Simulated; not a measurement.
Band offsets of CdS less InAs at a (10-10) junction, both in the wurtzite type (InAs held in this type, which need not be the stable form) on the lattice of CdS, plain interfaces, from a 4/4 superlattice relaxed at PBE. Every level ran on that geometry; hybrids on coarser meshes.

Methods: PBE (plane waves to 420 eV, PAW); HSE06 (plane waves to 420 eV, PAW); HSE06 with spin-orbit coupling (plane waves to 420 eV, PAW). Geometries and values that name no level are of the first. Values not marked SOC have no spin–orbit coupling; PBE gaps are too small against experiment. Its k-point mesh 7×5×1, Fermi–Dirac width 0.01 eV. HSE06 ran on meshes of its own (5×3×3, 4×3×1, 4×3×2, 4×3×3); its edges and gaps are taken over the mesh and over extra points off it, mostly where PBE has its edges.

```csv
level,valence offset (eV),conduction offset (eV),alignment
HSE06,-1.63,+0.15,–
HSE06+SOC,-1.71,+0.13,type I
```
